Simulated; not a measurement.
# Zn(S,Se) alloys, zinc blende start, 64-atom cells

Cells and atoms relaxed. Order is of the mixed sites (0 random, negative unlike neighbours favoured); cells of high symmetry are ordered arrangements. Sheared cells and those that changed their type are left out. Enthalpies are against end members in the zinc blende type.

The numbers are results of PBE (plane waves to 420 eV, PAW), not measurements. No spin–orbit coupling; PBE gaps are too small against experiment.

| site fractions | space group | order in the first shell | volume (Å³/atom) | mixing enthalpy (meV a site of the first mixed sublattice) | PBE gap (eV) |
|---|---|---|---|---|---|
| (1) S 0.250, Se 0.750 | P1 | 0.00 | 22.66 | 12 | 1.31 |
| (2) S 0.500, Se 0.500 | P1 | -0.04 | 21.80 | 17 | 1.50 |
| (3) S 0.500, Se 0.500 | P1 | +0.21 | 21.81 | 18 | 1.48 |
| (4) S 0.500, Se 0.500 | P1 | -0.02 | 21.81 | 18 | 1.47 |
| (5) S 0.750, Se 0.250 | P1 | 0.00 | 20.97 | 13 | 1.72 |
| (6) S 0.875, Se 0.125 | P1 | 0.00 | 20.56 | 7 | [?] |

Task: Complete the blanks.

Result: 
- (6) S 0.875, Se 0.125, PBE gap (eV): 1.86
